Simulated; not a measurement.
**Density of states at the Fermi level (states/eV per atom) in related cells**

Cell A: Ti (hcp, P6₃/mmc), 2 atoms in the cell; spin state with r2SCAN: run without spin, k-point mesh 24×24×14 on the run's own vectors. Conventional cell: a = 2.936 Å, b = 2.936 Å, c = 4.642 Å, α = 90.00°, β = 90.00°, γ = 120.00°.

Cell B: Ti (bcc, Im-3m), 1 atom in the cell; spin state with r2SCAN: run without spin, k-point mesh 26×26×26 on the run's own vectors. Conventional cell: a = 3.256 Å, b = 3.256 Å, c = 3.256 Å, α = 90.00°, β = 90.00°, γ = 90.00°.

All numbers come from an electronic-structure code, plane waves with PAW, the program's default PAW set, cutoff 500 eV. The structures are at rest with r2SCAN within their symmetry; bcc Ti is the high-temperature phase and isn't dynamically stable at low temperature. Neutral cells; Fermi-Dirac smearing of at most 0.10 eV in the solids, energies taken to zero width. A dispersion term ran beside these levels; it doesn't touch the electrons. Both spins, broadened by a Gaussian of 0.2 eV on the run's mesh.

```tsv
system	r2SCAN
A	0.98
B	2.2
```

With r2SCAN the value of B is more than twice that of A.
